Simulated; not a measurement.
LaAlO₃ under load (five-atom cubic perovskite cell, which the load makes R-3m; the octahedral tilts of the room-temperature phase are left out), PBEsol with spin-orbit coupling, rigid bands run with an electronic-structure code. Condition of this run: uniaxial stress along [111] of 2 GPa (compression positive) (the target of the relaxation). Band gap 3.43 eV, N_c = 2.05e19 cm⁻³ and N_v = 3.20e20 cm⁻³ at 300 K, conductivity masses of 0.566 mₑ (electrons) and 1.56 mₑ (holes). Take k_BT = 0.02585 eV.

Question: What thermal injection velocity √(2k_BT/πm) limits a ballistic channel?

Answer: 7.15e6 cm/s for electrons and 4.31e6 cm/s for holes, a ratio of √(m_h/m_e) = 1.66, for dilute carriers.

Question: A film of it is 8 nm thick. Estimate the confinement energies in an infinite well.

Answer: ħ²π²/(2m t²) = 0.376 eV·nm²/(m/mₑ × t²) gives 10.4 meV for electrons and 3.77 meV for holes, so the gap would widen to about 3.44 eV. Finite barriers and nonparabolic bands lower this, and with several valleys or bands the heaviest mass along the normal sets the lowest level, not this average.

Question: Find the intrinsic carrier density and the intrinsic Fermi level.

Answer: n_i = √(N_c N_v) exp(−E_g/2k_BT) = 8.10e19 × exp(−66.34) = 1.3e-9 cm⁻³. The level lies (k_BT/2) ln(N_v/N_c) = 36 meV from mid-gap (positive towards the conduction band). Each 0.1 eV added to the gap lowers n_i by a factor of 6.9.

Rigid bands with the computed gap, which PBEsol underestimates, so the real intrinsic density is far lower; masses take one relaxation time for all states.
